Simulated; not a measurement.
A junction of KF and AgCl (rock salt type) with the (001) plane, the lattice of AgCl, plain interfaces has a valence offset of +2.92 eV and a conduction offset of -2.27 eV (AgCl less KF; cell of 6/6 layers).

Plane-wave PAW runs of the program at 420 eV without spin–orbit coupling: superlattices relaxed at PBE give the line-up of the potential, and HSE06 the edges of the strained bulks, on coarser meshes and at the points of PBE's edges. Conduction edges are the lowest valleys, and lattices are PBE's, which mostly lie over measured ones. Materials are held in the type named, stable or not, and perovskites are cubic and untilted by symmetry.

The pair is picked from cases where an offset moves by 0.05 eV or more; larger jumps than 0.2 eV per 1 % of strain, or 0.6 eV, are left out as doubtful line-ups.

Task: How do they change on going to the lattice of KF, all else kept?

Result: The valence offset moves by +0.14 eV to +3.06 eV, and the conduction offset moves by -0.47 eV to -2.74 eV.
